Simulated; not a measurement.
Consider a (110) superlattice of 7 layers of CdS and 7 of LaN (both in the rock salt type), in-plane lattice that of CdS; the cell holds Cd7S7La7N7 (CdS held in this type, which need not be the stable form).

Methods: PBE (plane waves to 420 eV, PAW); HSE06 (plane waves to 420 eV, PAW); HSE06 with spin-orbit coupling (plane waves to 420 eV, PAW). Geometries and values that name no level are of the first. Values not marked SOC have no spin–orbit coupling; PBE gaps are too small against experiment. Its k-point mesh 8×6×1, Fermi–Dirac width 0.01 eV. HSE06 ran on meshes of its own (4×3×1); its edges and gaps are taken over the mesh and over extra points off it, mostly where PBE has its edges.

Task: Predict its period and gap.

Result: The period is 26.44 Å and the in-plane lattice vector is 3.886 Å. The strain of bulk LaN held on this lattice, in plane and along the normal is +3.49 %, then -2.18 % and the PBE gap of the superlattice over the mesh and listed points off it is 0.47 eV. The HSE06 gap of the superlattice over the mesh and listed points off it is 1.17 eV. The HSE06+SOC gap of the superlattice over the mesh and listed points off it comes out as 1.14 eV.
